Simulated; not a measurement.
Data:

```yaml
crystal:
  lattice:
    - [-0.02758, 3.22649, 3.22649]
    - [3.22649, -0.02758, 3.22649]
    - [3.22649, 3.22649, -0.02758]
  atoms:
    - { symbol: Cd, position: [0.99912, 0.99912, 0.99912] }
    - { symbol: Te, position: [0.25088, 0.25088, 0.25088] }
```

Calculation: r2SCAN with spin-orbit coupling, rigid bands (plane waves, PAW). Condition of this run: uniaxial stress along [111] of 0.5 GPa (compression positive) (the target of the relaxation). Cell: cell and atoms relaxed with PBEsol, then loaded as said.

**Question.** What conductivity effective mass do dilute holes have at 300 K, taken from the conductivity averaged over directions?

**Answer.** 0.49 mₑ. The stress makes the holes clearly lighter along [111] than across it.

**Question.** Predict the electron conductivity mass (n e² τ/σ) at 300 K, again from the conductivity averaged over directions.

**Answer.** 0.100 mₑ.

**Question.** And the band gap?

**Answer.** 0.99 eV at this level; semilocal functionals usually fall short of the measured gap.

Rigid bands, one relaxation time for all states, no polarons. Geometry: cell and atoms relaxed with PBEsol.
